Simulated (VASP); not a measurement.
**TiC: transverse stress against strain**

TiC (rock salt, Fm-3m, 10.178 Å³/atom and stress up to 0.10 GPa in the relaxed cell, cube axes along x, y and z) under an equal strain ε along x and y, with z held. PBE in VASP (plane waves, PAW), 600 eV, 18×18×18 Γ-centred mesh, Methfessel-Paxton smearing 0.10 eV; ions are relaxed, or left where forces stay under 0.02 eV/Å, within the symmetry of each cell. Stress is positive for a compressed cell.

Here s stands for strain and y for stress zz.

```
strain (%)  stress zz (GPa)
----------  ---------------
-1.50                  3.60
-1.00                  2.33
-0.50                  1.10
0.00                  -0.10
0.50                  -1.27
1.00                  -2.41
1.50                  -3.51
3.00                      ?
```

**Question.** Using a straight line, estimate the missing y at s = 3.00 from the other rows, showing the fit.

**Answer.** Means: s 0, y -0.037. About the means, the sum of products is -16.590 and the sum of squares of s is 7.0000; the slope is their ratio. Least squares gives y = -0.037 - 2.3700·s. Residuals (row less fit): 0.082, -0.003, -0.048, -0.063, -0.048, -0.003, 0.082; standard error 0.066 (degrees of freedom: 5). The slope gives the elastic constant 2C12 = about 240 GPa. At the withheld row, y = -0.037 - 2.3700 × 3.0 = -7.147 GPa. The calculation gives -6.73 GPa, 0.417 GPa above the prediction (4.0 % of the range of y in the table with the withheld value included). The row lies outside the fitted rows, so this is an extrapolation. From the scatter of the fitted rows alone, a prediction at this place has a standard error of 0.103 GPa, so the miss is 4.0 times that.

A polynomial of degree 2 through the 12 other runs of the series gives -6.69 there, so most of the miss is curvature that the fit leaves out. In a metal these values are sensitive to mesh and smearing; energies are taken to zero smearing, stresses follow the free energy. The runs aren't spin-polarised. Rows are the converged runs of the series near zero and its far end; series whose fitted rows scatter by over a few per cent of the range, as at a crossing or softening among them, aren't shown in this form, nor equations of state whose B0' disagrees with the runs' pressures. Most that stay on the fit to the last digits aren't either.
